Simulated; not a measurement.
The reference is Ge₂Sb₂Te₅ in the Petrov layer order (Ge layers nearest the van der Waals gap), one of several orders proposed for this compound (space group P-3m1, No. 164).

Space group P-3m1 (No. 164); a = 4.2328 Å, b = 4.2328 Å, c = 17.4415 Å, α = 90.00°, β = 90.00°, γ = 120.00°

```
atom  site  symmetry       x       y       z
----  ----  --------  ------  ------  ------
Te      1a      -3m.  0.0000  0.0000  0.0000
Sb      2d       3m.  0.6667  0.3333  0.1134
Te      2d       3m.  0.3333  0.6667  0.2124
Ge      2c       3m.  0.0000  0.0000  0.3409
Te      2d       3m.  0.6667  0.3333  0.4229
```

The values are results of plane-wave PAW DFT at the PBE-D3(BJ) level (unnamed code 420 eV), no SOC, not measurements.

Base values:

| Quantity | Value |
|---|---|
| Volume per atom | 30.07 Å³ |

One thing is altered: the layers are restacked (two layers a cell, second shifted by a/√3 one way, start P-3m1; a/√3 is a third of the long diagonal of a hexagonal layer's cell, and shifts in brackets are in units of the in-plane vectors) and relaxed. The symmetry stays P-3m1, which holds Te directly above Te across one of the two van der Waals gaps.

**Question.** Estimate the effect on the energy relative to the base.

**Answer.** The energy goes up by 0.01 eV/atom (to 0.01 eV only: unlike meshes or grids).

**Question.** What happens to the volume per atom?

**Answer.** The volume per atom increases by 1.10 Å³ (30.07 Å³ → 31.17 Å³).

Stability against distortions was not tested. The final runs are not spin-polarised. The D3 term's C6 switches between coordination references near this geometry, which can add small steps to energies.
